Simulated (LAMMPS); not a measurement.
LAMMPS 22 Jul 2025, classical MD, EAM (NiAlH_jea.eam.alloy): NiAl, 54000 atoms.

* **task**: MD, nve
* **potential**: EAM, NiAlH_jea.eam.alloy
* **copies of the repeat unit**: 30×30×30
* **shape (slab and sphere leave vacuum in the box)**: bulk
* **temperature**: 800 K
* **steps**: 800
* **timestep**: 1 fs
* **neighbor skin**: 2 Å
* **neigh_modify**: every 1 delay 0 check yes
* **thermo**: 10
* **newton**: on (default)
* **atom_modify sort (bins of 2 Å where set)**: 1000 (default)
* **comm_style**: brick (default)
* **box**: 86.6 × 86.6 × 86.6 Å
* **start**: generated B2 lattice, warmed in an untimed run
* **compared values**: energy and forces of the first step, drift over the run

Machine: one whole node, Arm Neoverse V2, 96 cores on 1 socket, no SMT, 1 L3 cache group.

Each time is the median wall time of two to five repeats, run one at a time on the otherwise empty machine; start-up is included. Processes are pinned to neighbouring cores unless said otherwise. Build: PyPI wheel: MPICH, OPENMP and OPT packages. Other compilers and libraries give other times. Scratch files lie in a memory file system. A preparatory run goes ahead and isn't timed.

Started as
```bash
# ahead of the timed run: OMP_NUM_THREADS=1 mpirun -np 48 lmp -in in.warm -log none -nocite
OMP_NUM_THREADS=1 mpirun -np 48 lmp -in in.lmp -log log.lammps -nocite
```
(48 ranks, steps = 800, timestep = 1 fs) it takes 1.5 s and 5 neighbour list builds.

Q: Estimate the wall time with steps = 160, timestep = 5 fs.

A: About 0.48 s (3 runs within 2 %): 3.2× as fast. The largest move is in pair forces (Pair): 1.2 s to 0.24 s. The steps go from 800 to 160. Neighbour list builds go from 5 to 7. The change alters what is computed, so the results aren't set side by side.
